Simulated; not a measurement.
```
CELL_PARAMETERS angstrom
      5.64695     0.00040    -0.04314
      0.00029     5.64640     0.09010
     -0.78181    -0.21033    29.48795
ATOMIC_POSITIONS crystal
  C  0.72413 0.65675 0.08063
  C  0.31445 0.84135 0.08043
  C  0.53416 0.25831 0.07820
  C  0.13252 0.47115 0.08065
  C  0.91028 0.04973 0.07883
  C  0.47733 0.66812 0.05759
  C  0.06963 0.86608 0.05754
  C  0.36886 0.44791 0.05785
  C  0.96162 0.64578 0.05763
  C  0.73083 0.17736 0.05035
  C  0.84111 0.35013 0.14169
  C  0.43942 0.55171 0.14322
  C  0.62737 0.95576 0.14177
  C  0.23410 0.15271 0.13973
  C  0.02948 0.75448 0.14331
  C  0.64521 0.45175 0.11255
  C  0.22966 0.65470 0.11587
  C  0.42471 0.05332 0.10845
  C  0.03257 0.25699 0.10869
  C  0.81379 0.85880 0.11272
  C  0.74511 0.65023 0.20288
  C  0.34422 0.85106 0.20259
  C  0.54545 0.24968 0.20245
  C  0.14594 0.44921 0.20257
  C  0.94477 0.05087 0.20247
  C  0.53956 0.75260 0.17279
  C  0.13808 0.95382 0.17200
  C  0.34127 0.34954 0.17194
  C  0.94016 0.55087 0.17280
  C  0.73958 0.15163 0.17204
  C  0.85592 0.34747 0.26316
  C  0.45570 0.54751 0.26321
  C  0.65606 0.94729 0.26315
  C  0.25606 0.14737 0.26312
  C  0.05586 0.74732 0.26320
  C  0.64971 0.44897 0.23294
  C  0.25043 0.64881 0.23287
  C  0.45085 0.04870 0.23284
  C  0.05039 0.24895 0.23285
  C  0.85129 0.84869 0.23293
  C  0.76642 0.64469 0.32379
  C  0.36599 0.84469 0.32369
  C  0.56755 0.24441 0.32368
  C  0.16688 0.44444 0.32377
  C  0.96683 0.04457 0.32375
  C  0.56121 0.74609 0.29348
  C  0.16141 0.94607 0.29342
  C  0.36134 0.34591 0.29346
  C  0.96121 0.54602 0.29350
  C  0.76157 0.14587 0.29341
  C  0.87596 0.34385 0.38469
  C  0.47770 0.54175 0.38459
  C  0.67768 0.94077 0.38383
  C  0.27709 0.14246 0.38382
  C  0.07919 0.73955 0.38462
  C  0.67180 0.44370 0.35417
  C  0.27249 0.64251 0.35415
  C  0.47216 0.04314 0.35374
  C  0.07132 0.24418 0.35406
  C  0.87304 0.84235 0.35404
  C  0.79255 0.64002 0.44820
  C  0.40342 0.83443 0.44390
  C  0.57189 0.24145 0.44409
  C  0.18458 0.43621 0.44790
  C  0.98757 0.03861 0.44076
  C  0.58990 0.73766 0.41485
  C  0.18777 0.93887 0.41330
  C  0.37611 0.34324 0.41493
  C  0.98311 0.54076 0.41689
  C  0.77784 0.14168 0.41342
  C  0.84839 0.24550 0.49877
  C  0.48418 0.51267 0.50604
  C  0.73987 0.02531 0.49904
  C  0.25557 0.04752 0.49897
  C  0.14760 0.82726 0.49913
  C  0.68328 0.43550 0.47850
  C  0.30707 0.64403 0.47775
  C  0.49300 0.03653 0.47601
  C  0.08465 0.22214 0.47594
  C  0.90282 0.85205 0.47620
  F  0.95772 0.97118 0.67263
  F  0.45720 0.97109 0.67257
  F  0.95765 0.47319 0.67280
  F  0.45782 0.47309 0.67384
  F  0.19399 0.72418 0.60130
  F  0.69637 0.72844 0.59960
  F  0.19320 0.22459 0.60114
  F  0.69526 0.22646 0.60319
  F  0.98294 0.96515 0.81306
  F  0.48251 0.96508 0.81308
  F  0.98292 0.46568 0.81314
  F  0.48256 0.46570 0.81313
  F  0.21996 0.71901 0.74303
  F  0.72033 0.71910 0.74299
  F  0.21997 0.21854 0.74291
  F  0.72028 0.21850 0.74293
  F  0.00920 0.96035 0.95471
  F  0.50683 0.95602 0.95619
  F  0.01018 0.46019 0.95502
  F  0.50784 0.45746 0.95313
  F  0.24524 0.71283 0.88346
  F  0.74575 0.71292 0.88352
  F  0.24529 0.21128 0.88328
  F  0.74519 0.21139 0.88214
  Li 0.21096 0.71877 0.67253
  Li 0.70438 0.71937 0.67316
  Li 0.21105 0.22555 0.67247
  Li 0.70389 0.22571 0.67234
  Li 0.94518 0.97632 0.60569
  Li 0.44497 0.97561 0.60577
  Li 0.94624 0.47541 0.60628
  Li 0.44647 0.47449 0.59337
  Li 0.23259 0.71548 0.81339
  Li 0.73289 0.71555 0.81286
  Li 0.23257 0.21534 0.81293
  Li 0.73285 0.21530 0.81310
  Li 0.97042 0.96882 0.74273
  Li 0.46982 0.96874 0.74329
  Li 0.97048 0.46879 0.74326
  Li 0.46986 0.46884 0.74299
  Li 0.25779 0.70817 0.95032
  Li 0.75815 0.70844 0.95030
  Li 0.25688 0.20906 0.94980
  Li 0.75799 0.20975 0.96310
  Li 0.99193 0.96565 0.88357
  Li 0.49893 0.96512 0.88326
  Li 0.99180 0.45859 0.88357
  Li 0.49918 0.45844 0.88375
```

The first 80 atoms are the substrate (C-dia), the rest the film (LiF-rs).

Values marked by level come from PBE (plane waves to 420 eV, PAW); HSE06 (plane waves to 420 eV, PAW). Geometries and values that name no level are of the first. Spin–orbit coupling is left out; PBE gaps are too small against experiment. Its k-point mesh 4×4×1, Fermi–Dirac width 0.05 eV. HSE06 ran on meshes of its own (9×9×9, 4×4×4); its edges and gaps are taken over the mesh and over extra points off it, mostly where PBE has its edges.

**Question.** How far apart do the two slabs sit at the interfaces, and what is the band alignment?

**Answer.** A periodic stack without vacuum, rock-salt LiF (0 0 1) on diamond (0 0 1) (film strained to the substrate, started from cuts of the bulks and a machine-learned relaxation; slabs C80 and F24Li24, which can lie off the formulas): substrate slab C80, film F24Li24, surface cells [[-3, -1], [-1, -2]] and [[2, 0], [2, 2]], film strained by -1.8 and -1.8 %, outermost planes C/C and FLi/FLi as cut, which need not be the usual terminations and can put a slab off its formula.
interface area: 31.9 Å²
period: 29.48 Å
heights between the nearest atoms of the two slabs at the two interfaces: 2.57 and 2.57 Å
valence offset, film less substrate (PBE): -1.01 eV
valence offset, film less substrate (HSE06 edges on the PBE line-up): -2.10 eV
conduction offset (HSE06 edges on the PBE line-up): +3.88 eV
spin-polarised check at this geometry: keeps a moment, energy -0.04 eV against the run without spin, from which the geometry and line-up above come
